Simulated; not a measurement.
The structure below was relaxed with r2SCAN, no SOC, earlier PAW set, at pressure −1 GPa.

Space group F-43m (No. 216); a = 5.7021 Å, b = 5.7021 Å, c = 5.7021 Å, α = 90.00°, β = 90.00°, γ = 90.00°

```
atom  site  symmetry       x       y       z
----  ----  --------  ------  ------  ------
As      4c      -43m  0.2500  0.2500  0.2500
Al      4a      -43m  0.0000  0.0000  0.0000
```

Task: Write out a cell with all atoms.

Result: 
```xyz
8
Lattice="5.7021 0.0000 0.0000 0.0000 5.7021 0.0000 0.0000 0.0000 5.7021" Properties=species:S:1:pos:R:3 pbc="T T T"
As     1.4255     1.4255     1.4255
Al     0.0000     0.0000     0.0000
As     1.4255     4.2766     4.2766
Al     0.0000     2.8510     2.8510
As     4.2766     1.4255     4.2766
Al     2.8510     0.0000     2.8510
As     4.2766     4.2766     1.4255
Al     2.8510     2.8510     0.0000
```
This is the conventional cell.

Load acts through the strain it causes; cell and atoms are relaxed under it. Whether these cells are dynamically stable was not tested. The cell was made from AlAs in the zinc blende structure (space group F-43m, No. 216) by this change: pressure −1 GPa.
